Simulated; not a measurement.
A structure of MoTe2 on TaSe2 (TaSe2 trigonal-prismatic (1H); MoTe2 trigonal-prismatic (1H); layers strained to one cell) off equilibrium:

```
CELL_PARAMETERS angstrom
      3.43743     0.00000     0.00000
     -1.71871     2.97690     0.00000
      0.00000     0.00000    28.08000
ATOMIC_POSITIONS crystal
  Se 0.66667 0.33333 0.32051
  Ta 0.33333 0.66667 0.38034
  Se 0.66667 0.33333 0.44017
  Te 0.33333 0.66667 0.55057
  Mo 0.00000 0.00000 0.61503
  Te 0.33333 0.66667 0.67949
```

Computed with PBE (plane waves to 420 eV, PAW). Spin–orbit coupling is left out; the runs are not spin-polarised. Its k-point mesh 15×15×1, Fermi–Dirac width 0.05 eV. A dipole correction is on.

Problem. What forces act on the atoms (eV/Å, in the order given)?

Solution. 
```tsv
atom	Fx	Fy	Fz
Se1	0.000	0.000	-0.174
Ta2	0.000	0.000	0.062
Se3	0.000	0.000	-0.107
Te4	0.000	0.000	-0.451
Mo5	0.000	0.000	0.020
Te6	0.000	0.000	0.650
```
